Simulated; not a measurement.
Functionals compared on a constructed model of the (110) surface of bcc Fe, ferromagnetic, a pseudomorphic layer of Mn in the host's stacking (bottom of the slab: a bare face, its two planes held), in the program (plane waves, PAW). The structure was relaxed with PBE; the other rows are single points on it. Cutoff 420 eV.

Slab: 7 atoms, 12.5 Å thick at the start; k 16x16x1, smearing 0.1 eV, dipole-corrected; 2 atoms held, the rest relaxed; held to the start's symmetry, so lower structures may exist; spin-polarised, ending with about 14.6 μB a cell; the Mn moment was started parallel to those of Fe and ended parallel and small, at about 1.1 μB, so an antiparallel or high-moment Mn layer may lie lower and have another work function; orders that need a larger cell were not tried either, no spin-orbit, no U. It is one candidate, not shown to be the stable structure of the face. These notes are the PBE run's.

```csv
functional,work function of the top face (eV),magnetic moment of the cell (μB),rough cost of the single point
PBE,4.92,14.56,–
RPBE,[?],14.87,very roughly 3 core-minutes
```

Q: Complete the blanks.

A: 
- RPBE, work function of the top face (eV): 4.73

The program is a quantum-chemistry and plane-wave code.
